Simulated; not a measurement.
Consider the energy of one form of Li4Br2O over another. The value is E(A) − E(B), in meV per atom.

A: Li4Br2O (spinel, Fd-3m), 14 atoms in the cell; this is a structure built by hand that this text hasn't matched to a measured one, k-point mesh 6×6×6 on the run's own vectors.
```xyz
14
Lattice="0.0000 5.0398 5.0398 5.0398 0.0000 5.0398 5.0398 5.0398 0.0000" Properties=species:S:1:pos:R:3 pbc="T T T"
O      2.5199     2.5199     2.5199
O      0.0000     0.0000     0.0000
Br     3.7798     6.2997     3.7798
Br     6.2997     3.7798     3.7798
Br     3.7798     3.7798     6.2997
Br     6.2997     6.2997     6.2997
Li     9.0228     9.0228     9.0228
Li     6.5029     3.5767     6.5029
Li     9.0228     6.0966     6.0966
Li     6.5029     6.5029     3.5767
Li     6.0966     9.0228     6.0966
Li     3.5767     3.5767     3.5767
Li     6.0966     6.0966     9.0228
Li     3.5767     6.5029     6.5029
```

B: Li4Br2O (I4/mmm), 7 atoms in the cell; this is a structure built by hand that this text hasn't matched to a measured one, k-point mesh 10×10×10 on the run's own vectors.
```xyz
7
Lattice="0.0000 -3.9374 0.0000 3.9374 0.0000 0.0000 -1.9687 1.9687 6.9672" Properties=species:S:1:pos:R:3 pbc="T T T"
O      0.0000     0.0000     0.0000
Br     0.0000     0.0000     4.8492
Br     1.9687    -1.9687     2.1181
Li     1.9687     0.0000     0.0000
Li     0.0000    -1.9687     0.0000
Li     0.0000     0.0000     1.8971
Li     1.9687    -1.9687     5.0701
```

Computed with an electronic-structure code (plane waves, PAW), the program's default PAW set, cutoff 420 eV. The structures are at rest with PBE; other levels are single points on them. HSE06 runs on coarser k-point meshes, mended by the PBE difference between the two meshes. Neutral cells; Fermi-Dirac smearing of at most 0.05 eV in the solids, energies taken to zero width. The lattices are those relaxed with PBE, so at other levels the solids can be strained, which adds to the spread. A dispersion term (D3(BJ), or D4 for r2SCAN) was computed beside these levels and is taken off wherever the name lacks it. Nuclei at rest; no vibrational terms. Cells are local rest points, mostly with their start's symmetry. No phonons were computed, so the higher form may be unstable once its symmetry is let go.

Task: Give the value at the level PBE.

Result: 137 meV/atom for A less B, so Li4Br2O (I4/mmm) (B) lies lower.

Task: List the value at the remaining levels and say how far they part.

Result: 
| Functional | value (meV/atom) | less PBE |
|---|---|---|
| HSE06 | 150 | 13 |

The levels span 13 meV/atom, from PBE (137) to HSE06 (150).

The program is a quantum-chemistry and plane-wave code.
